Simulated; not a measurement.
(SrTiO3)4/(BaTiO3)6 cubic perovskite (001) superlattice on BaTiO3 (BaTiO3 held in this type, which need not be the stable form; untilted and non-polar, as the cell's symmetry holds it, where a distortion can lie lower), space group P4/mmm.

The geometry comes from a PBE relaxation.

```xyz
50
Lattice="4.0193 0.0000 0.0000 0.0000 4.0193 0.0000 0.0000 0.0000 39.6544" Properties=species:S:1:pos:R:3 pbc="T T T"
Sr     0.0000     0.0000    -0.0350
O      2.0096     2.0096    -0.0353
Ti     2.0096     2.0096     1.9101
O      2.0096     0.0000     1.9106
O      0.0000     2.0096     1.9106
Sr     0.0000     0.0000     3.8520
O      2.0096     2.0096     3.8521
Ti     2.0096     2.0096     5.7954
O      2.0096     0.0000     5.7954
O      0.0000     2.0096     5.7954
Sr     0.0000     0.0000     7.7388
O      2.0096     2.0096     7.7387
Ti     2.0096     2.0096     9.6807
O      2.0096     0.0000     9.6802
O      0.0000     2.0096     9.6802
Sr     0.0000     0.0000    11.6258
O      2.0096     2.0096    11.6261
Ti     2.0096     2.0096    13.5619
O      2.0096     0.0000    13.5350
O      0.0000     2.0096    13.5350
Ba     0.0000     0.0000    15.5707
O      2.0096     2.0096    15.5771
Ti     2.0096     2.0096    17.5829
O      2.0096     0.0000    17.5816
O      0.0000     2.0096    17.5816
Ba     0.0000     0.0000    19.5937
O      2.0096     2.0096    19.5938
Ti     2.0096     2.0096    21.6031
O      2.0096     0.0000    21.6030
O      0.0000     2.0096    21.6030
Ba     0.0000     0.0000    23.6129
O      2.0096     2.0096    23.6129
Ti     2.0096     2.0096    25.6226
O      2.0096     0.0000    25.6226
O      0.0000     2.0096    25.6226
Ba     0.0000     0.0000    27.6322
O      2.0096     2.0096    27.6323
Ti     2.0096     2.0096    29.6421
O      2.0096     0.0000    29.6421
O      0.0000     2.0096    29.6421
Ba     0.0000     0.0000    31.6514
O      2.0096     2.0096    31.6513
Ti     2.0096     2.0096    33.6622
O      2.0096     0.0000    33.6635
O      0.0000     2.0096    33.6635
Ba     0.0000     0.0000    35.6745
O      2.0096     2.0096    35.6681
Ti     2.0096     2.0096    37.6833
O      2.0096     0.0000    37.7101
O      0.0000     2.0096    37.7101
```

The numbers are results of HSE06 with spin-orbit coupling (plane waves to 420 eV, PAW), not measurements. The runs are not spin-polarised. Its k-point mesh 4×4×1, Fermi–Dirac width 0.01 eV. HSE06 ran on meshes of its own (4×4×1); its edges and gaps are taken over the mesh and over extra points off it, mostly where PBE has its edges.

List the levels next to the gap at (0.500, 0.500, 0.000) of this cell's own (folded) zone, from the top of the valence band (the table ends after a fixed count of bands, which can cut a degenerate set).


```tsv
band	E − E_v (eV)
v8	-0.030
v7	-0.030
v6	-0.020
v5	-0.020
v4	-0.001
v3	-0.001
v2	0.000
v1	0.000
c1	4.976
c2	4.976
c3	4.997
c4	4.997
c5	5.042
c6	5.042
c7	5.061
c8	5.061
```
